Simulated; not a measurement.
An input (PBE (PAW, spin-orbit coupling left out)):

Input:
```yaml
crystal:
  lattice:
    - [4.7415233071, 0, 0]
    - [0, 4.7415233071, 0]
    - [0, 0, 15]
  atoms:
    - { symbol: K, position: [0.25, -0.25, 0.5] }
    - { symbol: Br, position: [0.75, 0.25, 0.5] }
basis: { ecutwfc: 420, ecutrho_ratio: 4, xc_grid: 2, fft_grid_basis: typed }
kpoints: { mp_grid: { grid: [7, 7, 1] } }
hamiltonian:
  xc: pbe
  dispersion: none
  pseudopotentials: { kind: paw }
scf: { occupations: { method: fermi_dirac, width: 0.05 }, convergence: { dr2_threshold: 0.0000000002 } }
relax: { f_tol: 0.01, max_steps: 50 }
output: { forces: true, stress: true }
checkpoint: { write: state.ck, write_every: 1000 }
```

Q: Which symmetry and how many k-points will the program report, and about how many plane waves at Γ?

A: Space group P4/mmm (ITA 123) with 16 operations, k-points 10 of 49, and 6579 plane waves at Γ.

No phonon test of stability was made. The cell was made from KBr in the rock salt structure (space group Fm-3m, No. 225) by this change: a free-standing slab of 1 layer (2 atoms, 2 a layer) is cut normal to the z axis, with 15 Å of vacuum and the in-plane cell held at bulk; forces were under the threshold from the start, so the atoms kept their bulk positions.
